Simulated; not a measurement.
Structure of liquid or glassy (it is in mid-quench) Zn48O30N12 (periodic cell): The frame is taken from the quench, at a set temperature of 990 K (mean kinetic temperature of the ramp that ends there 1199 K), run with the CHGNet potential and a short-range wall. O and N atoms were pushed apart under 1.9 Å during the dynamics, to hinder bonds among them. The volume is set by the preparation, not predicted. It is a model cell: composition and starting density were chosen by hand, and all elements were melted together. Levels lie close to the Fermi energy in this frame, and no moments were tried. The stretch lasted under a few ps.

```
CELL_PARAMETERS angstrom
     10.64995     0.00000     0.00000
      0.00000    10.64995     0.00000
      0.00000     0.00000    10.64995
ATOMIC_POSITIONS crystal
  Zn 0.70809 0.02679 0.31150
  Zn 0.31334 0.39506 0.86068
  Zn 0.25137 0.79855 0.00304
  Zn 0.85194 0.72295 0.21801
  Zn 0.73072 0.24415 0.79242
  Zn 0.77755 0.29758 0.09302
  Zn 0.46968 0.69356 0.79352
  Zn 0.94241 0.45976 0.80430
  Zn 0.69595 0.71984 0.46825
  Zn 0.84300 0.72551 0.72910
  Zn 0.08299 0.95166 0.09673
  Zn 0.76716 0.61383 0.01475
  Zn 0.94427 0.88185 0.39642
  Zn 0.08803 0.82535 0.71165
  Zn 0.29594 0.55049 0.39027
  Zn 0.67064 0.50046 0.28097
  Zn 0.61698 0.25375 0.46292
  Zn 0.51543 0.44887 0.88212
  Zn 0.44583 0.19395 0.64450
  Zn 0.30388 0.30790 0.19947
  Zn 0.16186 0.16418 0.79896
  Zn 0.80218 0.42335 0.57089
  Zn 0.54130 0.77779 0.01564
  Zn 0.30720 0.81085 0.50340
  Zn 0.23742 0.23580 0.48027
  Zn 0.18475 0.55039 0.92715
  Zn 0.05408 0.63396 0.53092
  Zn 0.91463 0.44437 0.33312
  Zn 0.05671 0.35034 0.60522
  Zn 0.50335 0.98552 0.50770
  Zn 0.63166 0.97537 0.80052
  Zn 0.44779 0.77572 0.28291
  Zn 0.01886 0.46214 0.08272
  Zn 0.44982 0.51495 0.12222
  Zn 0.93356 0.03230 0.87611
  Zn 0.98022 0.75042 0.96000
  Zn 0.75307 0.00182 0.05438
  Zn 0.22034 0.94662 0.28540
  Zn 0.51233 0.50440 0.55708
  Zn 0.07091 0.22551 0.04265
  Zn 0.08808 0.00846 0.57855
  Zn 0.03805 0.17775 0.32924
  Zn 0.11729 0.61016 0.24379
  Zn 0.23233 0.47204 0.68060
  Zn 0.42732 0.10011 0.24555
  Zn 0.76660 0.98174 0.60304
  Zn 0.49049 0.13327 0.97333
  Zn 0.34219 0.97631 0.81457
  O  0.72108 0.78912 0.08057
  O  0.67251 0.34735 0.93936
  O  0.03737 0.17842 0.52559
  O  0.58462 0.98290 0.97918
  O  0.01112 0.00224 0.27537
  O  0.77936 0.51121 0.15408
  O  0.44290 0.24291 0.46826
  O  0.27879 0.24400 0.69198
  O  0.14963 0.70526 0.41304
  O  0.20287 0.42331 0.49056
  O  0.47504 0.02120 0.68398
  O  0.94988 0.89781 0.56205
  O  0.77712 0.08270 0.76230
  O  0.67961 0.08702 0.47850
  O  0.95253 0.28983 0.15682
  O  0.95863 0.60066 0.29072
  O  0.52670 0.60362 0.24921
  O  0.90672 0.57913 0.63326
  O  0.54438 0.60917 0.96160
  O  0.25275 0.49816 0.20694
  O  0.72166 0.13681 0.15830
  O  0.94041 0.85190 0.81437
  O  0.68052 0.53907 0.47100
  O  0.77325 0.34172 0.36260
  O  0.63809 0.32949 0.63212
  O  0.23010 0.90759 0.62883
  O  0.39454 0.66409 0.50550
  O  0.89076 0.31344 0.67029
  O  0.77085 0.84968 0.33209
  O  0.10945 0.33501 0.86636
  N  0.10096 0.07680 0.95331
  N  0.23838 0.13489 0.27811
  N  0.11812 0.74900 0.09442
  N  0.93599 0.55893 0.95212
  N  0.62674 0.83397 0.59448
  N  0.63282 0.78331 0.72815
  N  0.38997 0.36633 0.02782
  N  0.37935 0.81590 0.89539
  N  0.52065 0.96037 0.30486
  N  0.36738 0.23038 0.04426
  N  0.38950 0.90566 0.36064
  N  0.42281 0.49792 0.72530
```

Level of theory: PBE, scalar-relativistic without spin-orbit coupling (plane waves to 420 eV, PAW). Sampling: the zone centre alone; Fermi-Dirac width 0.1 eV; no spin polarisation. One k-point is coarse where levels lie close to the Fermi energy, as here: forces can move by some tenths of an eV/Å on a denser mesh.

What static pressure (without the ions' kinetic part) does the frame have on this sampling and cutoff?

1.49 GPa

Give the forces on the atoms.


```json
[
 {"atom": "Zn1", "Fx": "0.00", "Fy": "0.26", "Fz": "-0.53"},
 {"atom": "Zn2", "Fx": "-0.89", "Fy": "-1.77", "Fz": "0.31"},
 {"atom": "Zn3", "Fx": "0.70", "Fy": "-0.68", "Fz": "-0.40"},
 {"atom": "Zn4", "Fx": "-1.69", "Fy": "0.73", "Fz": "-0.51"},
 {"atom": "Zn5", "Fx": "-0.83", "Fy": "2.68", "Fz": "-0.50"},
 {"atom": "Zn6", "Fx": "-0.93", "Fy": "0.62", "Fz": "0.04"},
 {"atom": "Zn7", "Fx": "0.13", "Fy": "-0.92", "Fz": "-1.11"},
 {"atom": "Zn8", "Fx": "0.18", "Fy": "-0.71", "Fz": "-0.62"},
 {"atom": "Zn9", "Fx": "-0.40", "Fy": "0.36", "Fz": "0.12"},
 {"atom": "Zn10", "Fx": "-1.99", "Fy": "-0.48", "Fz": "-0.56"},
 {"atom": "Zn11", "Fx": "-0.62", "Fy": "0.08", "Fz": "0.07"},
 {"atom": "Zn12", "Fx": "-0.94", "Fy": "0.23", "Fz": "-1.24"},
 {"atom": "Zn13", "Fx": "-0.30", "Fy": "0.17", "Fz": "-2.36"},
 {"atom": "Zn14", "Fx": "0.51", "Fy": "-1.19", "Fz": "0.16"},
 {"atom": "Zn15", "Fx": "0.57", "Fy": "0.44", "Fz": "0.57"},
 {"atom": "Zn16", "Fx": "-0.64", "Fy": "-0.55", "Fz": "2.33"},
 {"atom": "Zn17", "Fx": "1.94", "Fy": "0.90", "Fz": "-0.19"},
 {"atom": "Zn18", "Fx": "2.84", "Fy": "-0.75", "Fz": "-0.29"},
 {"atom": "Zn19", "Fx": "0.68", "Fy": "1.08", "Fz": "0.23"},
 {"atom": "Zn20", "Fx": "-1.60", "Fy": "-0.31", "Fz": "1.01"},
 {"atom": "Zn21", "Fx": "0.20", "Fy": "0.06", "Fz": "0.97"},
 {"atom": "Zn22", "Fx": "-2.20", "Fy": "0.58", "Fz": "-1.26"},
 {"atom": "Zn23", "Fx": "0.30", "Fy": "1.85", "Fz": "0.14"},
 {"atom": "Zn24", "Fx": "-0.53", "Fy": "-0.36", "Fz": "0.42"},
 {"atom": "Zn25", "Fx": "1.20", "Fy": "-0.25", "Fz": "-0.74"},
 {"atom": "Zn26", "Fx": "-1.20", "Fy": "1.25", "Fz": "0.19"},
 {"atom": "Zn27", "Fx": "-1.23", "Fy": "-0.81", "Fz": "1.61"},
 {"atom": "Zn28", "Fx": "-1.42", "Fy": "-2.12", "Fz": "-0.11"},
 {"atom": "Zn29", "Fx": "-0.73", "Fy": "-0.81", "Fz": "-0.34"},
 {"atom": "Zn30", "Fx": "1.33", "Fy": "-0.71", "Fz": "-0.18"},
 {"atom": "Zn31", "Fx": "-0.92", "Fy": "-1.37", "Fz": "0.02"},
 {"atom": "Zn32", "Fx": "2.47", "Fy": "-4.70", "Fz": "-1.60"},
 {"atom": "Zn33", "Fx": "-0.86", "Fy": "-0.23", "Fz": "-0.07"},
 {"atom": "Zn34", "Fx": "-0.51", "Fy": "-0.17", "Fz": "-0.64"},
 {"atom": "Zn35", "Fx": "-0.56", "Fy": "0.08", "Fz": "0.12"},
 {"atom": "Zn36", "Fx": "0.46", "Fy": "-1.24", "Fz": "0.78"},
 {"atom": "Zn37", "Fx": "0.08", "Fy": "-1.37", "Fz": "-0.38"},
 {"atom": "Zn38", "Fx": "-0.17", "Fy": "0.83", "Fz": "0.30"},
 {"atom": "Zn39", "Fx": "0.31", "Fy": "0.20", "Fz": "1.07"},
 {"atom": "Zn40", "Fx": "0.33", "Fy": "0.10", "Fz": "-0.53"},
 {"atom": "Zn41", "Fx": "0.32", "Fy": "2.43", "Fz": "-0.78"},
 {"atom": "Zn42", "Fx": "0.13", "Fy": "-0.27", "Fz": "-0.26"},
 {"atom": "Zn43", "Fx": "2.27", "Fy": "1.72", "Fz": "-1.28"},
 {"atom": "Zn44", "Fx": "1.03", "Fy": "1.49", "Fz": "-1.31"},
 {"atom": "Zn45", "Fx": "-0.39", "Fy": "0.93", "Fz": "-0.01"},
 {"atom": "Zn46", "Fx": "0.21", "Fy": "-0.03", "Fz": "-0.97"},
 {"atom": "Zn47", "Fx": "0.68", "Fy": "-0.82", "Fz": "0.50"},
 {"atom": "Zn48", "Fx": "0.38", "Fy": "-0.65", "Fz": "-0.77"},
 {"atom": "O49", "Fx": "0.96", "Fy": "-0.13", "Fz": "-0.26"},
 {"atom": "O50", "Fx": "0.36", "Fy": "-1.02", "Fz": "-0.59"},
 {"atom": "O51", "Fx": "1.48", "Fy": "-0.51", "Fz": "-1.02"},
 {"atom": "O52", "Fx": "-0.19", "Fy": "0.23", "Fz": "-0.77"},
 {"atom": "O53", "Fx": "0.54", "Fy": "-0.96", "Fz": "-0.45"},
 {"atom": "O54", "Fx": "0.67", "Fy": "-1.19", "Fz": "-0.50"},
 {"atom": "O55", "Fx": "-1.83", "Fy": "-0.19", "Fz": "-0.64"},
 {"atom": "O56", "Fx": "-0.50", "Fy": "0.20", "Fz": "-0.12"},
 {"atom": "O57", "Fx": "1.12", "Fy": "1.15", "Fz": "-0.95"},
 {"atom": "O58", "Fx": "-0.73", "Fy": "-0.28", "Fz": "0.62"},
 {"atom": "O59", "Fx": "-0.04", "Fy": "0.54", "Fz": "1.21"},
 {"atom": "O60", "Fx": "-0.75", "Fy": "-0.22", "Fz": "2.18"},
 {"atom": "O61", "Fx": "1.11", "Fy": "-1.93", "Fz": "0.26"},
 {"atom": "O62", "Fx": "0.32", "Fy": "-0.95", "Fz": "0.26"},
 {"atom": "O63", "Fx": "1.10", "Fy": "0.91", "Fz": "0.39"},
 {"atom": "O64", "Fx": "-1.33", "Fy": "1.04", "Fz": "0.96"},
 {"atom": "O65", "Fx": "-1.31", "Fy": "1.72", "Fz": "0.37"},
 {"atom": "O66", "Fx": "0.47", "Fy": "0.75", "Fz": "-0.02"},
 {"atom": "O67", "Fx": "0.47", "Fy": "-0.59", "Fz": "0.58"},
 {"atom": "O68", "Fx": "0.93", "Fy": "-0.60", "Fz": "0.97"},
 {"atom": "O69", "Fx": "-0.20", "Fy": "-0.23", "Fz": "1.05"},
 {"atom": "O70", "Fx": "0.45", "Fy": "0.07", "Fz": "0.54"},
 {"atom": "O71", "Fx": "-0.61", "Fy": "0.99", "Fz": "0.13"},
 {"atom": "O72", "Fx": "-0.03", "Fy": "-0.16", "Fz": "0.35"},
 {"atom": "O73", "Fx": "-0.40", "Fy": "-0.09", "Fz": "0.80"},
 {"atom": "O74", "Fx": "-0.65", "Fy": "0.60", "Fz": "1.00"},
 {"atom": "O75", "Fx": "0.91", "Fy": "-2.43", "Fz": "-0.82"},
 {"atom": "O76", "Fx": "1.19", "Fy": "0.81", "Fz": "2.19"},
 {"atom": "O77", "Fx": "0.88", "Fy": "-1.18", "Fz": "0.57"},
 {"atom": "O78", "Fx": "-0.17", "Fy": "-0.06", "Fz": "0.49"},
 {"atom": "N79", "Fx": "-0.65", "Fy": "-1.24", "Fz": "-0.77"},
 {"atom": "N80", "Fx": "0.00", "Fy": "1.90", "Fz": "0.41"},
 {"atom": "N81", "Fx": "-1.54", "Fy": "1.05", "Fz": "0.70"},
 {"atom": "N82", "Fx": "0.19", "Fy": "1.07", "Fz": "-0.63"},
 {"atom": "N83", "Fx": "1.25", "Fy": "0.02", "Fz": "0.92"},
 {"atom": "N84", "Fx": "0.75", "Fy": "0.67", "Fz": "-1.18"},
 {"atom": "N85", "Fx": "0.41", "Fy": "-0.13", "Fz": "-1.12"},
 {"atom": "N86", "Fx": "0.42", "Fy": "0.74", "Fz": "0.23"},
 {"atom": "N87", "Fx": "-0.78", "Fy": "0.42", "Fz": "-0.32"},
 {"atom": "N88", "Fx": "0.39", "Fy": "1.00", "Fz": "-0.16"},
 {"atom": "N89", "Fx": "-2.01", "Fy": "1.85", "Fz": "1.53"},
 {"atom": "N90", "Fx": "-0.35", "Fy": "0.59", "Fz": "0.19"}
]
```
(forces in eV/Å)
